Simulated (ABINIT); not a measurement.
Band structure of AlB2 (P6/mmm, 3 atoms in the cell).

```yaml
crystal:
  lattice:
    - [2.98931, 0.00000, 0.00000]
    - [-1.49465, 2.58881, 0.00000]
    - [0.00000, 0.00000, 3.26026]
  atoms:
    - { symbol: Al, position: [0.00000, 0.00000, 0.00000] }
    - { symbol: B, position: [0.66667, 0.33333, 0.50000] }
    - { symbol: B, position: [0.33333, 0.66667, 0.50000] }
```

Method of the run: PBE, norm-conserving pseudopotentials (PseudoDojo nc-sr-05 PBE standard) (plane waves; ABINIT).

Settings: pseudos = [Al.upf, B.upf]; ecut = 38 Ha; occopt = 3; tsmear = 0.00183747 Ha; ngkpt = 17 17 13; nshiftk = 1; shiftk = 0 0 0; potentials = PseudoDojo nc-sr-05 PBE standard; kptopt = 1; nstep = 60; toldfe1 = 1e-09 Ha; ndtset = 2; getden2 = 1.

The starting cell comes from a database of computed structures (which also holds hypothetical and non-ambient phases and stackings), without a prior relaxation at this level. Its lattice was rescaled by a random factor within 2.5 % of one.

Levels in eV from the Fermi level, bands 1 to 8:
| point | 1 | 2 | 3 | 4 | 5 | 6 | 7 | 8 |
|---|---|---|---|---|---|---|---|---|
| Γ | -15.96 | -5.31 | -1.65 | -1.65 | -0.71 | 3.41 | 3.41 | 7.03 |
| M | -11.45 | -11.24 | -4.74 | -1.52 | 1.01 | 1.33 | 3.30 | 4.00 |
| K | -10.07 | -10.07 | -9.47 | 0.20 | 0.20 | 4.20 | 4.20 | 5.19 |
| A | -13.90 | -11.48 | -1.00 | -1.00 | 4.52 | 4.52 | 6.45 | 9.33 |
| L | -9.73 | -9.68 | -7.03 | -5.15 | -4.05 | 3.76 | 4.84 | 4.86 |
| H | -8.46 | -8.46 | -8.25 | -5.32 | -5.32 | -1.59 | 9.02 | 11.17 |

Bands cross the Fermi level along this path, so the cell is metallic at this level.
